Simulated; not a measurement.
# Ag, point defects

Base system: a 12-atom supercell of Ag in the fcc (Cu type) structure (space group Fm-3m, No. 225) at its relaxed geometry.

```
Ag
1.0
    0.00000     4.10519     4.10519
    4.10519    -4.10519     4.10519
    4.10519     4.10519     0.00000
Ag
12
Direct
  0.00000   0.00000   0.00000
  0.00000   0.00000   0.50000
  0.16667   0.33333   0.16667
  0.16667   0.33333   0.66667
  0.33333   0.66667   0.33333
  0.33333   0.66667   0.83333
  0.50000   0.00000   0.00000
  0.50000   0.00000   0.50000
  0.66667   0.33333   0.16667
  0.66667   0.33333   0.66667
  0.83333   0.66667   0.33333
  0.83333   0.66667   0.83333
```

One neutral defect a cell, atoms relaxed at fixed cell.

Calculations: DFT with r2SCAN, PAW potentials and a 500 eV plane-wave cutoff, scalar-relativistic without spin-orbit coupling.

```tsv
change	pressure	largest displacement of a host atom from its site in the perfect cell
perfect supercell	0.0 GPa	–
H interstitial (started 2.05 Å from the nearest host atom)	1.5 GPa	0.04 Å
Ag vacancy	-2.4 GPa	0.02 Å
Au on a Ag site	0.1 GPa	0.02 Å
```

The cell is small, so the values are those of an ordered compound at a high defect concentration; dilute-limit values will differ. All final runs are without spin polarisation.
